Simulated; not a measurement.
The parent structure is ZnSiP$_{2}$ in the chalcopyrite structure (space group I-42d, No. 122; a = 5.353 Å, c = 10.445 Å). Axes: x, y, z lie along a, b, c of the conventional cell.

The values are results of PBEsol, scalar-relativistic without spin-orbit coupling, not measurements.

It is then changed as follows: uniaxial strain ε_zz = −2.25 %, all other strain components held at zero; the atoms relax in the strained cell.

### Question
Predict the stress tensor and what it implies for the stiffness.

### Answer
Stress of the strained cell less that of the base (GPa, compression positive):
```
   1.68    0.00    0.00
   0.00    1.68    0.00
   0.00    0.00    3.27
```

Then −Δσ_ii/ε with ε = -0.0225 gives secant stiffness values (nonlinear terms included at this strain): C33 ≈ 146 GPa, C13 ≈ 75 GPa and C23 ≈ 75 GPa.

As a check, the harmonic strain energy −½ V₀ Δσ:ε is 4.3 meV/atom; the computed energy rise is 4.3 meV/atom.

Stability against distortions was not tested.
